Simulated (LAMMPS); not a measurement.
MD of Cu (fcc) at zero pressure, 4000 atoms, as a liquid; each row is its own run.

Model: classical MD, pair style eam, the elements' _smf7.eam files (smf7) (LAMMPS).

```csv
T (K),volume (Å³/atom)
950,12.987
1090,13.174
1220,13.353
1490,13.738
1700,14.034
1770,14.140
1900,14.330
2170,14.755
```

Task: Fit a straight line, y = a + b x, to these rows (x is the first column, y the second) and predict the run at x = 1360.

Result: Least squares gives a = 11.600 and b = 0.001441. At x = 1360 the fit predicts 13.560 Å³/atom. The run itself gave 13.548 ± 0.001 Å³/atom, so the fit is 0.089 % high.

Caution (rows 950; 1090; and, only just, 1220): this liquid lies under the melting point of about 1240 K that EAM-type smf7 gives, so it is undercooled.
